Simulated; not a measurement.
A user runs the unnamed code on ZrGeTe (P4/nmm, 6 atoms in the cell) and asks whether the run is sound. The aim is a self-consistent single point with DFT, r2SCAN, plane waves, default PAW files made with PBE.

Input as run:

Unnamed-code input:
```yaml
crystal:
  lattice:
    - [4.79274300, 0.00000000, 0.00000000]
    - [0.00000000, 4.79274300, 0.00000000]
    - [0.00000000, 0.00000000, 8.44968800]
  atoms:
    - { symbol: Zr, position: [0.50000000, 0.00000000, 0.20580000] }
    - { symbol: Zr, position: [0.00000000, 0.50000000, 0.79420000] }
    - { symbol: Te, position: [0.50000000, 0.00000000, 0.64970000] }
    - { symbol: Te, position: [0.00000000, 0.50000000, 0.35030000] }
    - { symbol: Ge, position: [0.00000000, 0.00000000, 0.00000000] }
    - { symbol: Ge, position: [0.50000000, 0.50000000, 0.00000000] }
kpoints:
  mp_grid: { grid: [4, 4, 2] }
hamiltonian:
  xc: r2scan
  pseudopotentials: { kind: paw }
scf:
  occupations: { method: fixed }
output:
  forces: true
  eigenvalues: true
  stress: true
```

Log, with long lists cut:

```
WARN basis.ecutwfc = 500 eV, the default
WARN dft: RAYON_NUM_THREADS=1 ignored (pool sized by the plan → 1); use --threads N
Pseudopotentials: kind: paw
Pseudopotential: Zr, paw, valence charge 12
Pseudopotential: Te, paw, valence charge 16
Pseudopotential: Ge, paw, valence charge 14
   [... lines left out ...]
Basis set: ecut = 500 eV, 4951 PW (Γ), exchange–correlation on 144×144×256 points (64 copies of the dense FFT grid, shifted against one another)
Bands: 51, of which v1, the nominal top of the filled ones, is band 42 counted from 1 (41 counted from 0)
Symmetry: 16 space group operations
Space group: P4/nmm (ITA 129), of the structure as read, at distance tolerance 5.8e-5 Å
k-points: 12 of 32
PAW frozen core: Zr, regenerated for the run's functional
PAW frozen core: Te, regenerated for the run's functional
PAW frozen core: Ge, regenerated for the run's functional
Initial density: superposition of atomic densities (neutral atoms: chi_scale 0, normalization atom), corrected by the library's trained network
Initial wavefunctions: pseudopotential atomic-orbital guess
Eigensolver: davidson
Functional: x = r2scan, c = r2scan; τ floored in thin density (d = 2e-4 eV/Å³)
SCF iter   1: F=—  HF=-30984.885918 eV  |F-HF|=—  |Δ(HF+E_count)|=         —  Δρ=1.02e-2  dr2=5.89e-1  dr2_τ=2.91e-2  ethr=1.77e-3  ⟨swp⟩=4.7  Hψ=1821  notcnv=0  defer=82
all-band conjugate gradients solve this SCF's bands
   [... lines left out ...]
WARN: the bands overlap at the fill by count (42 filled at each k-point of a channel) …
SCF 1 converged in 8 iterations: F = -30984.850120 eV  dr2 = 5.11e-8
Free energy (F): -30984.850120 eV
Internal energy: -30984.850120 eV  (E = F + TS)
E sigma→0 (E₀):  -30984.850120 eV
Fermi energy:    7.816958 eV
--- Forces (eV/Å), atoms counted from 1 ---
  atom   1  Zr     0.00000000     0.00000000     0.78545344
  atom   2  Zr    -0.00000000     0.00000000    -0.78545344
  atom   3  Te     0.00000000     0.00000000    -0.13995762
  atom   4  Te     0.00000000     0.00000000     0.13995762
  atom   5  Ge     0.00000000     0.00000000    -0.00000000
  atom   6  Ge    -0.00000000     0.00000000     0.00000000
--- Stress (GPa, compression-positive) ---
      -14.895233      -0.000000       0.000000
       -0.000000     -14.895233       0.000000
        0.000000       0.000000      -7.369243
  P = ⅓ Tr σ = -12.3866 GPa (-123.866 kbar)
  The stress holds the Pulay correction. Without it, at fixed plane waves, as pw.x and ABINIT print it: P = -12.4181 GPa
```

Question: Is this run sound? If not, what is wrong?

Answer: The run is not sound. The fault is fixed (insulator-type) occupations in a metal. Fixed occupations assume a gap. Where bands overlap, the filling has to be decided k-point by k-point from a Fermi level. To fix it, use a smearing (or tetrahedra) with enough empty bands. The run converged in 8 iterations without an error; against the sound input the free energy rises by 33.2 meV/atom (only part of this is the smearing's own effect: extrapolated to zero smearing, the sound run still lies lower, at -30984.97 eV per cell against -30984.85 eV with fixed occupations), the pressure stays near -12.39 GPa while the zz stress (positive for compression) goes from -6.57 to -7.37 GPa and the largest force goes from 0.995 to 0.785 eV/Å. The full log also holds (shortened here): “WARN: iter 1: σ=0 fill of 42 bands saw a band overlap (occupied 7.8483 eV > unoccupied 7.3258 eV) — on an unconverged iterate often a transient of an (band_overlap_at_count)”.

The sound input it was made from differs as follows (other fixes are possible):
```diff
-  occupations: { method: fixed }
+  occupations: { method: fermi_dirac, width: 0.1 eV }
```

With that input, the run converged in 8 iterations: free energy E − TS (on the zero of these files) -30985.0492 eV; Fermi level (on the code's own zero) 7.39 eV; pressure -12.34 GPa; largest force (vector length) 0.995 eV/Å (DFT, r2SCAN, plane waves, default PAW files made with PBE).

On the sound input: the starting cell was generated: these elements placed on a structure prototype, without a prior relaxation; it need not be a known phase or ordering of this composition. Spin-orbit coupling is off. With a pressure of about -12 GPa the cell is away from its equilibrium volume at this level. The unnamed code's pressure includes its estimate of the finite-basis (Pulay) stress. Without a gap this mesh is coarse (it stands for a supercell whose shortest vector is 17 Å).
